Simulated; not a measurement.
## Point defects in CsBr

The parent structure is a 14-atom supercell of CsBr in the CsCl type structure (space group Pm-3m, No. 221; a = 4.389 Å) at its relaxed geometry.

One neutral defect a cell, atoms relaxed at fixed cell.

Level of theory: PBE/PAW, without spin-orbit coupling.

| change | largest displacement of a host atom from its site in the perfect cell | pressure |
|---|---|---|
| perfect supercell | – | 0.0 GPa |
| Br interstitial (started 2.45 Å from the nearest host atom) | (withheld) | 1.8 GPa |
| Br vacancy | 0.04 Å | 0.1 GPa |
| Br interstitial (started 2.34 Å from the nearest host atom), start not shaken | 0.91 Å | 1.8 GPa |

Question: What belongs in the blanks?

Answer: 
- Br interstitial (started 2.45 Å from the nearest host atom), largest displacement of a host atom from its site in the perfect cell: 0.82 Å

CsBr itself is non-magnetic; the defect cells were run spin-polarised, and their spin state is the one reached from the starting moments. The cell is small, so the values are those of an ordered compound at a high defect concentration; dilute-limit values will differ. A case with no gap was solved on a k-mesh chosen for an insulator, which is coarse for it. The interstitial that wasn't shaken started at a site without symmetry, so none was imposed on it; the other defects started slightly shaken. Both interstitial runs ended at the same total energy to within about 1 meV and at the same pressure, so the small difference between their largest displacements is no sign of two kinds of interstitial: displacements counted from the perfect cell's sites can depend on where the added atom started.
